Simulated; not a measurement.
TlSe, response to strain

The parent structure is TlSe (space group I4/mcm, No. 140).

```
CELL_PARAMETERS angstrom
     -3.97219     3.97219     3.48453
      3.97219    -3.97219     3.48453
      3.97219     3.97219    -3.48453
ATOMIC_POSITIONS crystal
  Tl 0.75000 0.75000 0.00000
  Tl 0.25000 0.25000 0.00000
  Tl 0.75000 0.25000 0.50000
  Tl 0.25000 0.75000 0.50000
  Se 0.18333 0.68333 0.86666
  Se 0.81667 0.31667 0.13334
  Se 0.68333 0.81667 0.50000
  Se 0.31667 0.18333 0.50000
```

Strains are applied to the cell and any free atomic positions relax.

The values are results of PBEsol/PAW, no spin-orbit coupling, not measurements.

Computed cases, in order: isotropic strain −1.51 %; isotropic strain −0.89 %; the unstrained base; isotropic strain +5.66 %.

**Question.** Between which two neighbouring cases does the band gap open or close?

**Answer.** Between the unstrained base (zero) and isotropic strain +5.66 % (0.51 eV). The whole series: isotropic strain −1.51 %: zero; isotropic strain −0.89 %: zero; the unstrained base: zero; isotropic strain +5.66 %: 0.51 eV.

With Tl present, leaving out spin-orbit coupling can change the band edges. Stability against distortions was not tested. The final runs are not spin-polarised. The zero or small gap of TlSe can change with the level of theory.
